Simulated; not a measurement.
Start of a relaxation of (Al,Ga,In)P alloy cell Al2Ga3In3P8 (zinc blende start), prepared with a machine-learned potential:

```xyz
16
Lattice="0.0000 5.6353 5.6353 5.6353 0.0000 5.6353 5.6404 5.6404 -0.0051" Properties=species:S:1:pos:R:3 pbc="T T T"
Ga    -0.0086     0.0224    -0.0224
In     2.7914     2.8325     0.0263
Ga     2.8401     0.0224     2.8262
Al     5.5887     2.7710     2.8642
Al     0.0348     2.8525     2.7828
In     2.7914     5.6090     2.8028
Ga     2.8401     2.8091     5.6129
In     5.6502     5.6090     5.6616
P      1.3493     1.3247     1.4683
P      4.3957     4.2308     1.4044
P      4.2074     1.3898     4.2455
P      7.0485     4.2308     4.0572
P      1.3493     4.1670     4.3106
P      4.3091     7.1268     4.1438
P      4.1424     4.1670     7.1036
P      7.0485     7.2133     7.0397
```

Calculation: PBE (plane waves to 420 eV, PAW). Spin–orbit coupling is left out. Its k-point mesh 4×4×4, Fermi–Dirac width 0.01 eV.

Held fixed: nothing of the cell; free forces relaxed under 0.03 eV/Å.

**Question.** What does it relax into, and how much energy is released?

**Answer.** The energy falls by 0.176 eV, and the end has space group R3m, which the start had and the run cannot lower.

```xyz
16
Lattice="0.0000 5.6734 5.6734 5.6734 0.0000 5.6734 5.6789 5.6789 -0.0055" Properties=species:S:1:pos:R:3 pbc="T T T"
Ga     0.0026    -0.0056     0.0056
In     2.8351     2.8418     0.0016
Ga     2.8311    -0.0056     2.8341
Al     5.6730     2.8363     2.8371
Al     0.0060     2.8427     2.8307
In     2.8351     5.6718     2.8315
Ga     2.8311     2.8393     5.6790
In     5.6785     5.6718     5.6750
P      1.3591     1.3675     1.4775
P      4.3834     4.2523     1.4211
P      4.2557     1.4190     4.2544
P      7.0889     4.2523     4.1266
P      1.3591     4.1958     4.3059
P      4.3293     7.1660     4.1808
P      4.2042     4.1958     7.1509
P      7.0889     7.2201     7.0945
```
